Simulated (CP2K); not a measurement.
# Input and output of a self-consistent single point for ZnGa2Te4 (I-4, 7 atoms in the cell) (CP2K)

Computed with LDA (Pade form), GPW, DZVP-MOLOPT-SR-GTH basis, GTH-PADE potentials (GTH_POTENTIALS) (CP2K 2026.2).

The input file:

```
&GLOBAL
  PROJECT zn(gate2)2
  RUN_TYPE ENERGY_FORCE
  PRINT_LEVEL MEDIUM
&END GLOBAL
&FORCE_EVAL
  METHOD Quickstep
  STRESS_TENSOR ANALYTICAL
  &DFT
    BASIS_SET_FILE_NAME BASIS_MOLOPT
    POTENTIAL_FILE_NAME GTH_POTENTIALS
    &QS
      METHOD GPW
      EPS_DEFAULT 1E-11
    &END QS
    &MGRID
      CUTOFF 600
      REL_CUTOFF 50
      NGRIDS 5
    &END MGRID
    &SCF
      SCF_GUESS ATOMIC
      EPS_SCF 1E-7
      MAX_SCF 100
      ADDED_MOS 11
      &DIAGONALIZATION
        ALGORITHM STANDARD
      &END DIAGONALIZATION
      &MIXING
        METHOD BROYDEN_MIXING
        ALPHA 0.4
        NBUFFER 10
        BETA 1.5
      &END MIXING
    &END SCF
    &KPOINTS
      SCHEME MONKHORST-PACK 3 3 3
    &END KPOINTS
    &XC
      &XC_FUNCTIONAL PADE
      &END XC_FUNCTIONAL
    &END XC
    &PRINT
      &MO
        EIGENVALUES T
        OCCUPATION_NUMBERS T
        NDIGITS 8
        FILENAME mo
        &EACH
          QS_SCF 0
        &END EACH
        ADD_LAST NUMERIC
      &END MO
      &MULLIKEN ON
      &END MULLIKEN
    &END PRINT
  &END DFT
  &SUBSYS
    &CELL
      A 7.26281300 0.00000000 0.00000000
      B 2.36467200 6.86707900 0.00000000
      C -4.81374200 -3.43354000 4.21748000
      PERIODIC XYZ
    &END CELL
    &COORD
      SCALED
      Zn       0.00000000     0.00000000     0.00000000
      Ga       0.50000000     0.50000000     0.00000000
      Ga       0.25000000     0.75000000     0.50000000
      Te       0.39751000     0.89436000     0.02697000
      Te       0.10564000     0.13261000     0.50315000
      Te       0.86739000     0.37054000     0.97303000
      Te       0.62946000     0.60249000     0.49685000
    &END COORD
    &KIND Zn
      BASIS_SET DZVP-MOLOPT-SR-GTH-q12
      POTENTIAL GTH-PADE-q12
    &END KIND
    &KIND Ga
      BASIS_SET DZVP-MOLOPT-SR-GTH-q13
      POTENTIAL GTH-PADE-q13
    &END KIND
    &KIND Te
      BASIS_SET DZVP-MOLOPT-SR-GTH-q6
      POTENTIAL GTH-PADE-q6
    &END KIND
  &END SUBSYS
  &PRINT
    &FORCES ON
    &END FORCES
    &STRESS_TENSOR ON
    &END STRESS_TENSOR
  &END PRINT
&END FORCE_EVAL
```

Output, abridged:

```
 GLOBAL| Method name                                                        CP2K
 GLOBAL| Project name                                                 zn(gate2)2
 GLOBAL| Run type                                                   ENERGY_FORCE

 CELL| Volume [angstrom^3]:                                           210.343908
 CELL| Vector a [angstrom]:       7.263     0.000     0.000   |a| =     7.262813
 CELL| Vector b [angstrom]:       2.365     6.867     0.000   |b| =     7.262813
 CELL| Vector c [angstrom]:      -4.814    -3.434     4.217   |c| =     7.262813
 CELL| Angle (b,c), alpha [degree]:                                   131.513247
 CELL| Angle (a,c), beta  [degree]:                                   131.513239
 CELL| Angle (a,b), gamma [degree]:                                    70.998903
 CELL| Numerically orthorhombic:                                              NO
 CELL| Periodicity                                                           XYZ

 DFT| Spin restricted Kohn-Sham (RKS) calculation                            RKS
 DFT| Multiplicity                                                             1
 DFT| Number of spin states                                                    1
 DFT| Charge                                                                   0
 DFT| XC density smoothing                                                  NONE
 DFT| XC derivatives                                                          PW

 QS| Method:                                                                 GPW
 QS| Density plane wave grid type                        NON-SPHERICAL FULLSPACE
 QS| Number of grid levels:                                                    5
 QS| Density cutoff [a.u.]:                                                300.0
 QS| Multi grid cutoff [a.u.]: 1) grid level                               300.0
   [... lines left out ...]
 BRILLOUIN| Wavefunction type                                            COMPLEX
 BRILLOUIN| List of Kpoints [2 Pi/Bohr]                                       14
 BRILLOUIN| Number           Weight            X              Y              Z
 BRILLOUIN|     1           0.07407       -0.33333       -0.33333       -0.33333
 BRILLOUIN|     2           0.07407       -0.33333       -0.33333        0.00000
 BRILLOUIN|     3           0.07407       -0.33333       -0.33333        0.33333
   [... 11 lines left out ...]
 *******************************************************************************

 Extrapolation method: initial_guess

 Re-scaling the density matrix to get the right number of electrons
                  # Electrons              Trace(P)               Scaling factor
                           62                62.000                        1.000

 Number of electrons:                                                         62
 Number of occupied orbitals:                                                 31
 Number of molecular orbitals:                                                42

 Number of orbital functions:                                                127
 Number of independent orbital functions:                                    127
 SCF WAVEFUNCTION OPTIMIZATION

  Step     Update method      Time    Convergence         Total energy    Change
     1 NoMix/Diag. 0.40E+00      -     1.50408589      -242.8216099608 -2.43E+02
     2 Broy./Diag. 0.40E+00      -     0.04162987      -243.4695948710 -6.48E-01
     3 Broy./Diag. 0.40E+00      -     0.05353589      -242.8656902586  6.04E-01
     4 Broy./Diag. 0.40E+00      -     0.04471933      -242.5121478935  3.54E-01
     5 Broy./Diag. 0.40E+00      -     0.00345646      -242.5124534531 -3.06E-04
     6 Broy./Diag. 0.40E+00      -     0.00456968      -242.5607575302 -4.83E-02
     7 Broy./Diag. 0.40E+00      -     0.00196364      -242.5572102039  3.55E-03
   [... 9 lines left out ...]
    17 Broy./Diag. 0.40E+00      -     0.00000043      -242.5541860576 -1.06E-06
    18 Broy./Diag. 0.40E+00      -     0.00000050      -242.5541887334 -2.68E-06
    19 Broy./Diag. 0.40E+00      -     0.00000013      -242.5541896303 -8.97E-07
    20 Broy./Diag. 0.40E+00      -     0.00000010      -242.5541893444  2.86E-07
    21 Broy./Diag. 0.40E+00      -     0.00000007      -242.5541892945  4.99E-08
  *** SCF run converged in    21 steps ***

  Electronic density on regular grids:        -61.9999999912        0.0000000088
  Core density on regular grids:               61.9999999990       -0.0000000010
  Total charge density on r-space grids:        0.0000000078
  Total charge density g-space grids:           0.0000000078

  Overlap energy of the core charge distribution:               0.00000001200054
  Self energy of the core charge distribution:               -344.88447795916278
  Core Hamiltonian energy:                                     97.36412917520227
  Hartree energy:                                              40.80560056243507
  Exchange-correlation energy:                                -35.83944108501073

  Total energy:                                              -242.55418929453560

                     Mulliken Population Analysis

 #  Atom  Element  Kind  Atomic population                           Net charge
       1     Zn       1         12.348585                             -0.348585
       2     Ga       2         13.333478                             -0.333478
       3     Ga       2         13.347366                             -0.347366
       4     Te       3          5.742643                              0.257357
       5     Te       3          5.742643                              0.257357
       6     Te       3          5.742643                              0.257357
       7     Te       3          5.742643                              0.257357
 # Total charge                             62.000000                 -0.000000

 ENERGY| Total FORCE_EVAL ( QS ) energy [hartree]           -242.554189221289704

 FORCES| Atomic forces [hartree/bohr]
 FORCES|   Atom     x               y               z               |f|
 FORCES|      1  9.47356504E-09  3.89953429E-09 -2.59332937E-09   1.05678834E-08
 FORCES|      2  7.68972353E-09 -1.75318185E-09 -1.29327488E-09   7.99237477E-09
 FORCES|      3  1.06865480E-08 -1.31989108E-09 -1.18158590E-09   1.08323850E-08
 FORCES|      4  4.25346650E-04  1.73336514E-03  2.80395305E-03   3.32379711E-03
 FORCES|      5 -2.72960971E-03  1.49714318E-03 -1.16416161E-03   3.32377483E-03
 FORCES|      6  1.77740236E-03 -1.62181708E-04 -2.80393252E-03   3.32377791E-03
 FORCES|      7  5.26834547E-04 -3.06833050E-03  1.16414687E-03   3.32376965E-03
 FORCES| Sum     1.69825458E-09 -3.06877397E-09  7.33467716E-10
 FORCES| Total atomic force                                       3.58321325E-09

 STRESS| Analytical stress tensor [bar]
 STRESS|                        x                   y                   z
 STRESS|      x       -7.28192668486E+03  -7.56074053685E+02  -1.74733308406E-01
 STRESS|      y       -7.56074053685E+02  -6.76117088627E+03  -8.99667040640E-02
 STRESS|      z       -1.74733308406E-01  -8.99667040640E-02  -6.22194679051E+03
 STRESS| 1/3 Trace                                            -6.75501478721E+03
```

The run converged in 21 iterations.

The starting cell comes from a database of computed structures (which also holds hypothetical and non-ambient phases and stackings), without a prior relaxation at this level. Its lattice was rescaled by a random factor within 2.5 % of one. Values carry the incompleteness of an atom-centred basis.

Cost on one core of a shared machine: roughly 2 min.
